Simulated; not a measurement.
## A computed series for SiC: point defects

Base system: a 24-atom supercell of SiC in the zinc blende structure (space group F-43m, No. 216) at its relaxed geometry.

```
SiC
1.0
    0.00000     4.35679     4.35679
    4.35679    -4.35679     4.35679
    4.35679     4.35679     0.00000
C Si
12 12
Cartesian
  3.26759   3.26759   3.26759
  1.08920   1.08920   3.26759
  5.44599   3.26759   5.44599
  3.26759   1.08920   5.44599
  7.62438   3.26759   7.62438
  5.44599   1.08920   7.62438
  3.26759   5.44599   5.44599
  1.08920   3.26759   5.44599
  5.44599   1.08920   3.26759
  3.26759  -1.08920   3.26759
  7.62438   1.08920   5.44599
  5.44599  -1.08920   5.44599
  0.00000   0.00000   0.00000
  2.17839   2.17839   0.00000
  2.17839   0.00000   2.17839
  4.35679   2.17839   2.17839
  4.35679   0.00000   4.35679
  6.53518   2.17839   4.35679
  0.00000   2.17839   2.17839
  2.17839   4.35679   2.17839
  2.17839   2.17839   4.35679
  4.35679   4.35679   4.35679
  4.35679   2.17839   6.53518
  6.53518   4.35679   6.53518
```

One neutral defect a cell, atoms relaxed at fixed cell.

Computed with an electronic-structure code, PBEsol, PAW, cutoff 420 eV, scalar-relativistic without spin-orbit coupling.

```tsv
change	pressure	total moment of the cell	gap of the supercell
perfect supercell	0.0 GPa	–	1.24 eV
Si interstitial (started 1.78 Å from the nearest host atom)	8.7 GPa	0.0 μB	zero
Mg on a Si site, symmetric start	6.0 GPa	0.2 μB	zero
Si vacancy, symmetric start	2.5 GPa	0.0 μB	0.37 eV
Li interstitial (started 1.89 Å from the nearest host atom)	4.1 GPa	0.0 μB	zero
Nb on a Si site	6.7 GPa	0.0 μB	zero
```

Other magnetic orders, which the real material may have, were not ruled out. In so small a cell the defect repeats every few ångströms: this is an ordered compound, not a dilute defect. A case with no gap was solved on a k-mesh chosen for an insulator, which is coarse for it. Defects with a symmetric start kept the site's symmetry and may sit on a saddle; the others started slightly shaken. Seeded moments were not kept for Si interstitial (started 1.78 Å from the nearest host atom), Mg on a Si site, Si vacancy and Li interstitial (started 1.89 Å from the nearest host atom) and more.
